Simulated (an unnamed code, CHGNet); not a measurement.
For CsICl2 (R-3m, No. 166, 4 atoms in the primitive cell, a and c given for the hexagonal cell; start mp-22990), the machine-learned potential CHGNet 0.3.0 (trained on PBE and PBE+U data) gives:

| Item | Result |
|---|---|
| lattice constant a | 6.538 Å |
| c axis length | 12.338 Å |

What does PBEsol (plane waves, PAW; the unnamed code) give for the same quantities?


- lattice constant a: 6.219 Å (shrinks by 4.9 %)
- lattice parameter c: 12.322 Å (shrinks by 0.1 %)

Changes are worked out from the printed values.

Unless a cell is named, each level is at its own relaxed cell (CHGNet 0.3.0 38.06, PBEsol 34.39 Å³/atom).

Caveats: the relaxation could not lower the start's symmetry, so the cell can be a saddle point above a distorted one (CHGNet 0.3.0, PBEsol). The unnamed code's density-functional and Hartree–Fock values are scalar-relativistic unless marked +SOC, with PAW data made under PBE.

A start named mp-… is a Materials Project structure, which need not be a measured phase.
